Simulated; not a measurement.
Consider BaF2 in the fluorite structure (space group Fm-3m, No. 225; a = 6.246 Å). Axes: x, y, z lie along the cube axes.

Level of theory: PBE/PAW, spin-orbit coupling left out.

Base values:

The band gap comes out as 6.73 eV.

Now apply this change: a free-standing slab of 1 layer (3 atoms, 3 a layer) is cut normal to [111], with 15 Å of vacuum and the in-plane cell held at bulk.

Question: What does the calculation give for the valence-band top at Γ, band gap and gap character after the change?

Answer: The valence-band top at Γ (three highest levels, from the VBM) is 0.00, 0.00, -0.24 eV; the band gap decreases by 1.04 eV to 5.69 eV; the gap character comes out as direct at Γ.

No phonon test of stability was made. Labels are those of the standard path for the cell's own space group.
